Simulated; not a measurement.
Method: PBE (plane waves to 420 eV, PAW).

Host crystal: monolayer 1H WS2, with a band gap (PBE, scalar-relativistic without spin-orbit coupling).

Plane-averaged electrostatic potential energy along the normal, in eV from the Fermi level, for H on monolayer 1H WS2, one in a 3x3 cell, started at the site 'top S':

```
z (Å)  V (eV)
-----  ------
5.34     4.17
5.62     4.17
5.91     4.17
6.19     4.17
6.47     4.17
6.75     4.17
7.03     4.16
7.31     4.14
7.59     4.10
7.88     4.00
8.16     3.75
8.44     3.14
8.72     1.66
9.00    -2.03
9.28    -6.78
9.56    -8.99
9.84    -9.51
10.12   -8.83
10.41   -8.22
10.69  -12.06
10.97  -16.99
11.25  -19.05
11.53  -17.08
11.81  -12.22
12.09   -8.39
12.38   -8.95
12.66   -9.61
12.94   -9.11
13.22   -6.96
13.50   -2.25
13.78    1.36
14.06    2.62
14.34    3.13
14.62    3.54
14.91    3.73
15.19    3.81
15.47    3.84
15.75    3.86
16.03    3.87
16.31    3.87
16.59    3.87
16.88    3.87
17.16    3.87
17.44    3.87
17.72    3.87
18.00    3.87
18.28    3.87
18.56    3.87
```

Model: 28-atom slab, 2x2x1 mesh, Fermi-Dirac 0.01 eV, dipole correction, 1 atoms held, the rest relaxed; held to the part of the start's symmetry that mesh and held atoms allow; spin-polarised, ending with about 0.5 μB a cell, a value that depends on the mesh; orders that need a larger cell were not tried, no spin-orbit, no U, no dispersion correction. The slab shows no gap over 0.04 eV on its mesh. At the end it is bonded to S. In PBE it is, or lies within 0.03 eV of, the lowest of the starts that converged.

### Question
The surface cell has an area of 79.19 Å². What dipole along the normal does the step between the two vacuum levels imply?

### Answer
the top vacuum level lies 0.30 eV below the bottom one; p = −ε₀ A ΔV (ε₀ = 0.005526 e/(V·Å)) gives 0.13 e·Å a cell.
